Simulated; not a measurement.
```yaml
crystal:
  lattice:
    - [3.85821, 0.00000, 0.00000]
    - [0.00000, 3.85821, 0.00000]
    - [0.00000, 0.00000, 11.86913]
  atoms:
    - { symbol: Ba, position: [0.00000, 0.00000, 0.00161] }
    - { symbol: O, position: [0.50000, 0.50000, 0.00009] }
    - { symbol: Ti, position: [0.50000, 0.50000, 0.17588] }
    - { symbol: O, position: [0.50000, 0.00000, 0.17774] }
    - { symbol: O, position: [0.00000, 0.50000, 0.17774] }
    - { symbol: Sr, position: [0.00000, 0.00000, 0.34163] }
    - { symbol: O, position: [0.50000, 0.50000, 0.34326] }
    - { symbol: V, position: [0.50000, 0.50000, 0.50717] }
    - { symbol: O, position: [0.50000, 0.00000, 0.50643] }
    - { symbol: O, position: [0.00000, 0.50000, 0.50643] }
    - { symbol: Sr, position: [0.00000, 0.00000, 0.66824] }
    - { symbol: O, position: [0.50000, 0.50000, 0.66812] }
    - { symbol: V, position: [0.50000, 0.50000, 0.82942] }
    - { symbol: O, position: [0.50000, 0.00000, 0.82849] }
    - { symbol: O, position: [0.00000, 0.50000, 0.82849] }
```

Computed with PBE (plane waves to 420 eV, PAW). No spin–orbit coupling; the runs are not spin-polarised. Its k-point mesh 10×10×3, Fermi–Dirac width 0.05 eV.

Task: This cell holds two materials in layers. Name them, and give the strain, in plane and along the normal, of the one that is held off its own bulk lattice, without polar displacements.

Result: A (001) superlattice of 1 unit cells of BaTiO3 and 2 of SrVO3 (both in the cubic perovskite type), in-plane lattice that of SrVO3; the cell holds Ba1O9Ti1Sr2V2 (BaTiO3 held in this type, which need not be the stable form; untilted, as the cell's symmetry holds it, where a distortion can lie lower).
* **strain of bulk BaTiO3 held on this lattice, in plane and along the normal**: -4.01 %, then +3.31 % (for the non-polar form; under such compression BaTiO3 tends to turn polar along the normal, which lengthens it further)
